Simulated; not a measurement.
Given:

```
CELL_PARAMETERS angstrom
      4.47006     0.00000     0.00000
      2.23503     3.87119     0.00000
      2.23503    -1.29040     3.52882
ATOMIC_POSITIONS crystal
  Pb 0.00000 0.00000 0.00000
  Se 0.00000 0.50000 0.50000
```

No spin polarisation.

The values are results of PBE, PAW, 420 eV (no SOC), not measurements. k-mesh 9×9×9 (Γ-centred); smearing 0.05 eV (Fermi–Dirac).

Problem. Predict the hole mass, electron mass and smallest direct gap.

Solution. Hole mass: 0.19 mₑ along k, 0.12 mₑ across (at L)
Electron mass: 0.18 mₑ along k, 0.12 mₑ across (at L)
Smallest direct gap: 0.47 eV

Spin-orbit coupling, missing from the scalar runs, can matter with Pb. The cells carry an imposed strain or load. Masses are band curvatures over ±0.01 Å⁻¹ around the edge. Along k means along the line from Γ to the band edge. No phonon test of stability was made. The cell was made from PbSe in the rock salt structure (space group Fm-3m, No. 225) by this change: biaxial strain +1.67 %, plane normal [111], relaxed out of plane. A zero or small gap of PbSe under biaxial strain +1.67 %, plane normal [111], relaxed out of plane can be the functional's error rather than a property of the material.
